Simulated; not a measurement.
Cubic perovskite BaZrO3 was calculated with LDA (plane waves, PAW).

Numerical settings: plane-wave cutoff 520 eV, 8×8×8 k mesh, Fermi–Dirac smearing 0.01 eV, scalar-relativistic PAW data made under PBE.

Results at a series of volumes:

| V (Å³/atom) | E − E_lowest (meV/atom) | P (GPa) |
|---|---|---|
| 13.412 | 31.40 | 12.42 |
| 13.697 | 13.44 | 7.83 |
| 13.983 | 3.24 | 3.70 |
| 14.268 | 0.00 | 0.00 |
| 14.553 | 3.01 | -3.32 |
| 14.839 | 11.63 | -6.30 |
| 15.124 | 25.28 | -8.98 |

Task: Fit the third-order Birch–Murnaghan equation and give B0 and B′.

Result: V0 = 14.268 Å³/atom, B0 = 175 GPa, B′ = 4.4 (fit to the energies at full precision).

Measured, for comparison: bulk modulus 189 GPa (temperature not stated, not corrected to a static lattice; as tabulated in Sepliarsky et al. (2023), arXiv:2212.03924); equilibrium volume per atom 14.72 Å³/atom (temperature not stated, not corrected to a static lattice; as tabulated in Evaestov et al. (2010), arXiv:1010.1170). Computed (rounded) less measured: bulk modulus -7 %, equilibrium volume per atom -3.1 %.

Spin–orbit coupling is not included.

The computed numbers hold no vibrational or temperature effects.

Cost on a shared machine: roughly 70 core-seconds.
